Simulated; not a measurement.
**HgF2, response to strain**

Consider HgF2 in the fluorite structure (space group Fm-3m, No. 225).

```
HgF2
1.0
    0.00000     2.76938     2.76938
    2.76938     0.00000     2.76938
    2.76938     2.76938     0.00000
Hg F
1 2
Direct
  0.00000   0.00000   0.00000
  0.25000   0.25000   0.25000
  0.75000   0.75000   0.75000
```

Cartesian axes are those of the cell as printed.

Strains are applied to the cell and any free atomic positions relax; under biaxial strain the out-of-plane vector relaxes too.

The values are results of PBEsol (PAW; 420 eV plane waves; no spin-orbit coupling), not measurements.

Notes on the quantities. energy relative to the base: free energy F.

```csv
"biaxial strain, plane normal [001], relaxed out of plane (%)",energy relative to the base (meV/atom)
-3,12.3
-2.5,8.5
-2,?
-1.5,3.1
-1,1.4
-0.5,0.3
0,0.0
```

Q: Fit ΔE = Aε² + Bε³ (ε in %) to the rows shown and predict the withheld row.

A: Least squares on the printed values gives A = 1.37 and B = 0.0020 meV/atom (largest residual 0.0 meV/atom); this predicts 5.5 meV/atom, and the run gives 5.5 meV/atom, in agreement.

Stability against distortions was not tested.
